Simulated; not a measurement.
The parent structure is TiAl (space group P4/mmm, No. 123; a = 2.8241 Å, c = 4.0748 Å; relaxed with 0.1 eV smearing). Axes: x, y, z lie along a, b, c of the conventional cell.

Calculations: PBE (PAW, spin-orbit coupling left out).

Base values:

The pressure is 0.0 GPa.

Perturbation: the cell is stretched by 1.50 % along x with no lateral relaxation; the atoms relax in the strained cell.

What happens to the energy relative to the base and pressure?

The energy rises by 2.2 meV/atom; the pressure (mean of the normal stresses, compression positive) goes from zero to -1.6 GPa.

Stability against distortions was not tested. All final runs are without spin polarisation.
